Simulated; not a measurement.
TeO₂ (P4₁2₁2, No. 92), treated with PBE-D4 (plane waves, PAW).

Numerical settings: plane-wave cutoff 500 eV, scalar-relativistic PAW data made under PBE.

Computed at the level's own relaxed cell.

Q: What does this level give for the volume per atom, lattice constant a and lattice parameter c?

A: 
volume per atom: 14.75 Å³/atom
lattice constant a: 4.851 Å
lattice parameter c: 7.523 Å

Spin–orbit coupling is not included.

The computed numbers hold no vibrational or temperature effects.

The result took very roughly 6 core-minutes.
